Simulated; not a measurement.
N vacancy + 1 H in metastable zinc-blende AlN: one set of geometries, relaxed with PBE, evaluated (PAW, plane waves to 420 eV, 500 eV under r2SCAN) with PBE, r2SCAN.

Cell and caveats: 64-site cell; 2×2×2 shifted k-points; start: the N site; 1 H on the vacancy's neighbours; charged states image-corrected; not converged in cell size; relaxed from one start, so a lower configuration may exist; flagged in the runs: a strain field that reaches the edge of the cell.

```tsv
quantity	PBE	r2SCAN
host gap (eV)	3.31	3.92
ε(+2/+1) above the VBM (eV), not thermodynamic with either functional	2.53	2.80
ε(+1/0) above the VBM (eV), not thermodynamic with either functional	2.01	2.43
largest moment on one atom at charge +1 (μB)	0.05	0.06
neutral formation energy against H2 molecule in a box, N2 molecule in a box (eV)	5.26	5.92
```

PBE narrows the gap by 0.61 eV against r2SCAN, the highest level run, and puts both levels closer to the valence-band maximum. With both functionals ε(+2/+1) lies above ε(+1/0), so the +1 state is never the most stable one.

The program is a quantum-chemistry and plane-wave code.
